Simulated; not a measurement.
Substrate model: beta-cristobalite SiO2(111) with single silanols, 2x2 cell, lowest Si atoms H-capped and held; cell 10.3 x 10.3 Å at 60°; in-plane lattice constant set by hand; about 7 Å thick over the host's atoms, 24 atoms held. Method: PBE-D3(BJ) (plane waves to 420 eV, PAW). Sampling: 1x1x1 k points. The slab states were run without spin polarisation. A thicker slab, a larger cell or a denser mesh can move such energies by a tenth of an eV or more. No zero-point or entropy terms are included. Each state was relaxed from one prepared geometry.

One ZrCl4 a cell is brought to beta-cristobalite SiO2(111) with single silanols. Relaxed result near the molecule:

```
atom     x (Å)  y (Å)   z (Å)
------  ------  -----  ------
H(49)    9.973  0.361   9.817
O(50)    7.479  3.996   9.176
H(51)    6.694  3.477   9.436
H(53)   12.351  3.806   9.741
H(55)    9.540  8.181   9.654
Zr(a0)   8.562  4.397  11.218
Cl(a1)  10.238  2.967  10.273
Cl(a2)   6.682  3.228  11.995
Cl(a3)   8.183  6.669  10.637
Cl(a4)   9.654  4.804  13.240
```

### Question
What is the adsorption energy against the free ZrCl4 and the slab before, and how much of it is dispersion?

### Answer
-0.96 eV (negative: bound); the D3 term gives -0.54 eV of it. Bonds to the surface: O(50)-Zr(a0) 2.35 Å.

The cristobalite slab is an idealised model of a hydroxylated silica surface, not a relaxed bulk phase.
